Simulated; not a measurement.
**A computed series for CdSe: response to strain and stress**

Base system: CdSe in the zinc blende structure (space group F-43m, No. 216; a = 6.133 Å). Axes: x, y, z lie along the cube axes.

Atoms relax in every strained cell; under biaxial strain the out-of-plane vector relaxes, under stress the whole cell.

Method: r2SCAN (plane waves to 500 eV, PAW, without spin-orbit coupling).

Candidates:
(a) biaxial strain +3.82 %, plane normal [110]
(b) isotropic strain +0.56 %
(c) strain (xx, yy, zz, yz, xz, xy) = (−0.85, +0.12, −1.99, +0.72, +0.25, −0.49) %

Base values:

The band gap is 1.04 eV.

Task: Order them by band gap, highest first.

Result: (c) strain (xx, yy, zz, yz, xz, xy) = (−0.85, +0.12, −1.99, +0.72, +0.25, −0.49) % (1.04 eV), (b) isotropic strain +0.56 % (1.00 eV), (a) biaxial strain +3.82 %, plane normal [110] (0.71 eV)

A biaxial case was relaxed in a doubled cell and then solved in the primitive one. Relaxations can't break the symmetry they start with, and stability was not tested.

The program is a quantum-chemistry and plane-wave code.
